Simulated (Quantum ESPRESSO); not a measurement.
## Worked example: self-consistent single point of Cs3Bi2Cl9 (P321, 14 atoms in the cell) in Quantum ESPRESSO

Level of theory: PBEsol, PseudoDojo standard norm-conserving (PBESOL) pseudopotentials (plane waves; Quantum ESPRESSO 7.5).

Input as run:

```fortran
&CONTROL
   calculation = 'scf'
   prefix = 'pwscf'
   outdir = './tmp'
   pseudo_dir = './'
   tprnfor = .true.
   tstress = .true.
/
&SYSTEM
   ibrav = 4
   A = 7.6889199725
   C = 9.4996900000
   nat = 14
   ntyp = 3
   ecutwfc = 70
   occupations = 'smearing'
   smearing = 'fermi-dirac'
   degauss = 0.000734986
/
&ELECTRONS
   conv_thr = 1e-10
   mixing_beta = 0.3
/
ATOMIC_SPECIES
Cs   132.9055  Cs.upf
Bi   208.9804  Bi.upf
Cl    35.4500  Cl.upf
ATOMIC_POSITIONS {crystal}
Cs    0.0000000000    0.0000000000    0.0000000000
Cs    0.6666666667    0.3333333333    0.6595000000
Cs    0.3333333333    0.6666666667    0.3405000000
Bi    0.6666666667    0.3333333333    0.1865700000
Bi    0.3333333333    0.6666666667    0.8134300000
Cl    0.4823750000    0.0000000000    0.0000000000
Cl    0.0000000000    0.4823750000    0.0000000000
Cl    0.5176250000    0.5176250000    0.0000000000
Cl    0.1623000000    0.8214600000    0.6650700000
Cl    0.1785400000    0.3408400000    0.6650700000
Cl    0.6591600000    0.8377000000    0.6650700000
Cl    0.8214600000    0.1623000000    0.3349300000
Cl    0.3408400000    0.1785400000    0.3349300000
Cl    0.8377000000    0.6591600000    0.3349300000
K_POINTS {automatic}
4 4 3  0 0 0
```

Output, abridged:

```
     G-vector sticks info
     --------------------
     sticks:   dense  smooth     PW     G-vecs:    dense   smooth      PW
     Sum        4081    4081   1069               259535   259535   35761

     bravais-lattice index     =            4
     lattice parameter (alat)  =      14.5300  a.u.
     unit-cell volume          =    3282.2174 (a.u.)^3
     number of atoms/cell      =           14
     number of atomic types    =            3
     number of electrons       =       120.00
     number of Kohn-Sham states=           72
     kinetic-energy cutoff     =      70.0000  Ry
     charge density cutoff     =     280.0000  Ry
     scf convergence threshold =      1.0E-10
     mixing beta               =       0.3000
     number of iterations used =            8  plain     mixing
     Exchange-correlation= PBESOL
                           (   1   4  10   8   0   0   0)

     crystal axes: (cart. coord. in units of alat)
               a(1) = (   1.000000   0.000000   0.000000 )
               a(2) = (  -0.500000   0.866025   0.000000 )
               a(3) = (   0.000000   0.000000   1.235504 )

     reciprocal axes: (cart. coord. in units 2 pi/alat)
               b(1) = (  1.000000  0.577350 -0.000000 )
               b(2) = (  0.000000  1.154701  0.000000 )
               b(3) = (  0.000000 -0.000000  0.809386 )

     ./Cs.upf
     Pseudo is Norm-conserving + core correction, Zval =  9.0
     Using radial grid of 2384 points,  8 beta functions with:

     ./Bi.upf
     Pseudo is Norm-conserving + core correction, Zval = 15.0
     Using radial grid of 1474 points,  8 beta functions with:

     ./Cl.upf
     Pseudo is Norm-conserving + core correction, Zval =  7.0
     Using radial grid of 1028 points,  6 beta functions with:

     atomic species   valence    mass     pseudopotential
     Cs                9.00   132.90550     Cs( 1.00)
     Bi               15.00   208.98040     Bi( 1.00)
   [... lines left out ...]
        12        Cl     tau(  12) = (   0.7403100   0.1405559   0.4138073  )
        13        Cl     tau(  13) = (   0.2515700   0.1546202   0.4138073  )
        14        Cl     tau(  14) = (   0.5081200   0.5708493   0.4138073  )

     number of k points=     9  Fermi-Dirac smearing, width (Ry)=  0.0007
                       cart. coord. in units 2pi/alat
        k(    1) = (   0.0000000   0.0000000   0.0000000), wk =   0.0416667
        k(    2) = (   0.0000000   0.0000000   0.2697955), wk =   0.0833333
        k(    3) = (   0.0000000   0.2886751   0.0000000), wk =   0.2500000
        k(    4) = (   0.0000000   0.2886751   0.2697955), wk =   0.2500000
        k(    5) = (   0.0000000  -0.5773503   0.0000000), wk =   0.1250000
        k(    6) = (   0.0000000  -0.5773503   0.2697955), wk =   0.2500000
        k(    7) = (   0.2500000   0.4330127   0.0000000), wk =   0.2500000
        k(    8) = (   0.2500000   0.4330127   0.2697955), wk =   0.5000000
        k(    9) = (   0.0000000   0.2886751  -0.2697955), wk =   0.2500000

     Dense  grid:   259535 G-vectors     FFT dimensions: (  80,  80,  96)

     Initial potential from superposition of free atoms

     starting charge     119.8888, renormalised to     120.0000
     Self-consistent Calculation

     iteration #  1     ecut=    70.00 Ry     beta= 0.30
     Davidson diagonalization with overlap
     ethr =  1.00E-02,  avg # of iterations =  5.6

     Threshold (ethr) on eigenvalues was too large:
     Diagonalizing with lowered threshold

     Davidson diagonalization with overlap
     ethr =  5.77E-04,  avg # of iterations =  5.3

     total energy              =    -762.84736236 Ry
     estimated scf accuracy    <       0.67553041 Ry

     iteration #  2     ecut=    70.00 Ry     beta= 0.30
     Davidson diagonalization with overlap
     ethr =  5.63E-04,  avg # of iterations =  3.2

     total energy              =    -762.92047067 Ry
     estimated scf accuracy    <       0.07305942 Ry

     iteration #  3     ecut=    70.00 Ry     beta= 0.30
     Davidson diagonalization with overlap
     ethr =  6.09E-05,  avg # of iterations = 12.9

     total energy              =    -762.92458416 Ry
     estimated scf accuracy    <       0.01702688 Ry

   [... 9 blocks of this kind left out ...]

     iteration # 13     ecut=    70.00 Ry     beta= 0.30
     Davidson diagonalization with overlap
     ethr =  3.81E-13,  avg # of iterations =  4.7

     total energy              =    -762.92685252 Ry
     estimated scf accuracy    <          1.7E-10 Ry

     iteration # 14     ecut=    70.00 Ry     beta= 0.30
     Davidson diagonalization with overlap
     ethr =  1.38E-13,  avg # of iterations =  3.1
     End of self-consistent calculation

          k = 0.0000 0.0000 0.0000 ( 32465 PWs)   bands (ev):

   -19.4646 -19.4646 -19.4598 -19.4598 -19.4107 -19.4107 -19.4106 -19.4106
   -19.4066 -19.4064 -17.2272 -17.1303 -17.1242 -11.6865 -11.3557 -10.9950
   -10.9259 -10.9259 -10.7221 -10.7221 -10.6078 -10.6078  -7.0184  -6.3503
    -4.0815  -4.0815  -4.0071  -3.9816  -3.9816  -3.9613  -3.9479  -3.9440
    -3.9440  -1.2199  -1.1268  -1.1268  -0.0012  -0.0012   0.1066   0.4202
     0.6248   0.6248   0.8489   0.8489   0.8729   0.8729   0.9768   1.2603
     1.2603   1.2700   1.3796   1.4161   1.4161   1.5989   1.5989   1.6160
     1.6160   1.6185   1.6700   2.6596   5.7036   6.1307   6.1307   7.3730
     7.4106   7.4106   7.4291   8.2218   8.2218   8.9802   9.0463   9.2479

          k = 0.0000 0.0000 0.2698 ( 32508 PWs)   bands (ev):

   -19.4646 -19.4646 -19.4598 -19.4598 -19.4107 -19.4107 -19.4106 -19.4106
   -19.4066 -19.4064 -17.2271 -17.1302 -17.1243 -11.6696 -11.4036 -10.9593
   -10.9330 -10.9317 -10.6970 -10.6898 -10.6333 -10.6273  -7.0602  -6.3041
    -4.0890  -4.0889  -4.0510  -3.9809  -3.9806  -3.9498  -3.9348  -3.9347
    -3.9140  -1.3098  -1.0687  -1.0643  -0.2079  -0.2002   0.1253   0.5329
     0.6071   0.6075   0.9440   0.9679   0.9897   1.0001   1.0369   1.1661
     1.1845   1.2666   1.3881   1.3902   1.4874   1.5255   1.5417   1.5452
     1.7308   1.7340   1.7629   2.4064   5.8291   5.8508   5.8539   7.3424
     7.7040   7.7152   7.8092   8.4986   8.5088   8.6495   9.0636   9.1283

   [... 7 blocks of this kind left out ...]

     the Fermi energy is     4.1857 ev

!    total energy              =    -762.92685252 Ry
     estimated scf accuracy    <          1.9E-11 Ry
     smearing contrib. (-TS)   =       0.00000000 Ry
     internal energy E=F+TS    =    -762.92685252 Ry

     The total energy is F=E-TS. E is the sum of the following terms:
     one-electron contribution =    -288.59635046 Ry
     hartree contribution      =     191.22547029 Ry
     xc contribution           =    -205.93851512 Ry
     ewald contribution        =    -459.61745724 Ry

     convergence has been achieved in  14 iterations

   [... lines left out ...]
     atom    2 type  1   force =     0.00000000    0.00000000   -0.00104552
     atom    3 type  1   force =    -0.00000000    0.00000000    0.00104552
     atom    4 type  2   force =     0.00000000    0.00000000   -0.00173085
     atom    5 type  2   force =    -0.00000000    0.00000000    0.00173085
     atom    6 type  3   force =     0.00008481    0.00000000    0.00000000
     atom    7 type  3   force =    -0.00004241    0.00007345    0.00000000
     atom    8 type  3   force =    -0.00004241   -0.00007345   -0.00000000
     atom    9 type  3   force =     0.00189824   -0.00127563    0.00139181
     atom   10 type  3   force =     0.00015561    0.00228174    0.00139181
     atom   11 type  3   force =    -0.00205385   -0.00100611    0.00139181
     atom   12 type  3   force =    -0.00205385    0.00100611   -0.00139181
     atom   13 type  3   force =     0.00189824    0.00127563   -0.00139181
     atom   14 type  3   force =     0.00015561   -0.00228174   -0.00139181

     Total force =     0.007156     Total SCF correction =     0.000012

          total   stress  (Ry/bohr**3)                   (kbar)     P=       -5.36
  -0.00003543   0.00000000   0.00000000           -5.21        0.00        0.00
   0.00000000  -0.00003543   0.00000000            0.00       -5.21        0.00
   0.00000000   0.00000000  -0.00003855            0.00        0.00       -5.67

   JOB DONE.
```

The run converged in 14 iterations.

The starting cell comes from a database of computed structures (which also holds hypothetical and non-ambient phases and stackings), without a prior relaxation at this level.

Cost on one core of a shared machine: roughly 20 min.
